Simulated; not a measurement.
Where the default PAW files enter, the runs use the earlier of the program's two default sets.

## Evanescent states of La$_{2}$O$_{3}$ (P-3m1, 5 atoms a cell, 16.4 Å³ an atom) along the normal of (111)

Computed with r2SCAN (plane waves, PAW).

No gap correction and no spin-orbit coupling; mid-gap values are interpolated between computed energies.

Energies count from the valence-band top; κ is the least over a 6×6 mesh across the current.

```
E (eV)  κ (1/Å)  where
------  -------  -----
0.10      0.179  off Γ
0.30      0.268  off Γ
0.50      0.321  off Γ
0.70      0.346      Γ
0.90      0.364      Γ
1.10        ___      Γ
1.30        ___      Γ
1.50        ___      Γ
1.70        ___      Γ
1.90        ___      Γ
2.10        ___      Γ
2.30        ___      Γ
2.50        ___      Γ
2.70        ___      Γ
2.90        ___      Γ
3.10        ___      Γ
3.30      0.369      Γ
3.50      0.350  off Γ
3.70      0.316  off Γ
3.90      0.268  off Γ
4.10      0.185  off Γ
```

**Question.** What belongs in the gaps?

**Answer.** 
- 1.10, κ (1/Å): 0.378
- 1.30, κ (1/Å): 0.389
- 1.50, κ (1/Å): 0.396
- 1.70, κ (1/Å): 0.401
- 1.90, κ (1/Å): 0.404
- 2.10, κ (1/Å): 0.405
- 2.30, κ (1/Å): 0.404
- 2.50, κ (1/Å): 0.401
- 2.70, κ (1/Å): 0.396
- 2.90, κ (1/Å): 0.389
- 3.10, κ (1/Å): 0.380
